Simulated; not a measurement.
rock salt CdO, (001) cell, strained to ZrN (held in plane at the lattice of ZrN): strain -3.59 and -3.59 % in plane, +4.44 % along the normal after relaxing.

```yaml
crystal:
  lattice:
    - [3.25033, 0.00000, 0.00000]
    - [0.00000, 3.25033, 0.00000]
    - [0.00000, 0.00000, 4.97957]
  atoms:
    - { symbol: Cd, position: [0.00000, 0.00000, 0.00000] }
    - { symbol: O, position: [0.50000, 0.50000, 0.00000] }
    - { symbol: Cd, position: [0.50000, 0.50000, 0.50000] }
    - { symbol: O, position: [0.00000, 0.00000, 0.50000] }
```

Methods: PBE (plane waves to 420 eV, PAW); HSE06 (plane waves to 420 eV, PAW). Geometries and values that name no level are of the first. No spin–orbit coupling; PBE gaps are too small against experiment. Its k-point mesh 10×10×6, Fermi–Dirac width 0.01 eV. HSE06 ran on meshes of its own (6×6×4); its edges and gaps are taken over the mesh and over extra points off it, mostly where PBE has its edges.

All levels ran on one geometry.

```
level     mesh                          gap (eV)
-----  -------  --------------------------------
PBE    10×10×6  closed, bands overlapping by 0.6
HSE06    6×6×4                        (withheld)
```

Q: What is the withheld HSE06 gap?

A: 
- HSE06, gap (eV): 0.68
